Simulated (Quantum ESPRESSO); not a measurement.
Quantum ESPRESSO 7.5, DFT, PBE, plane waves, PseudoDojo 0.5 standard norm-conserving PBE (local tails restored to the Coulomb form): Al(100) slab of 13 layers, 1x1 (Al13), unrelaxed, 13 atoms. Basis and mesh were picked for this test and aren't claimed converged.

```yaml
cell: 2.86, 2.86, 40.30 Å; 90, 90, 90°
task: scf
k mesh: 9×9×1
ecutwfc: 40 Ry
ecutrho: 160 Ry
occupations: smearing
smearing: mv
degauss: 0.02 Ry
conv_thr: 1.3e-08 Ry
tprnfor: true
tstress: false
k-point pools (-nk): 8
mixing_mode: plain (default)
mixing_beta: 0.7 (default)
mixing_ndim: 8 (default)
k-points computed: 15
bands: 24
electrons: 39
G-vectors of the density: 76287
FFT grid: 24×24×320
symmetry_operations: 16
```

One run each.

All on 8 ranks. Base settings, kept where nothing else is said: diago_david_ndim = 2 (default), diagonalization = david (default), diago_rmm_ndim = 4 (default), diago_full_acc = false (default), diago_cg_maxiter = 20 (default), diago_rmm_conv = false (default) (diago_thr_init not set). The settings tried:
- diagonalization = paro
- diagonalization = rmm-davidson, diago_rmm_conv = true
- diagonalization = rmm-davidson, diago_rmm_ndim = 6
- diagonalization = rmm-davidson, diago_rmm_ndim = 2
- diago_david_ndim = 3
- the base settings
- diagonalization = rmm-davidson
- diagonalization = rmm-paro
- diago_full_acc = true
- diago_david_ndim = 4
- diagonalization = cg, diago_cg_maxiter = 5
- diago_thr_init = 1e-05
- diagonalization = cg

Which settings need the fewest SCF iterations, which the most, and do any fail to converge?

Fewest SCF iterations, with those close behind: diagonalization = paro (18); diago_david_ndim = 3 (21). Most among those that reach the base run's result: diagonalization = rmm-davidson, diago_rmm_ndim = 2 (58). No count from: diagonalization = rmm-davidson, diago_rmm_conv = true (ended without a message, by the program's fault or the machine's). All the others converged.

| setting | SCF iterations | end |
|---|---|---|
| diagonalization = paro | 18 | converged |
| diago_david_ndim = 3 | 21 | converged |
| diago_david_ndim = 4 | 22 | converged |
| diago_thr_init = 1e-05 | 22 | converged |
| diago_full_acc = true | 23 | converged |
| diagonalization = cg | 24 | converged |
| the base settings | 26 | converged |
| diagonalization = cg, diago_cg_maxiter = 5 | 26 | converged |
| diagonalization = rmm-davidson, diago_rmm_ndim = 6 | 32 | converged |
| diagonalization = rmm-paro | 38 | converged |
| diagonalization = rmm-davidson | 39 | converged |
| diagonalization = rmm-davidson, diago_rmm_ndim = 2 | 58 | converged |

An iteration's cost differs between solvers, so these counts don't give the time.
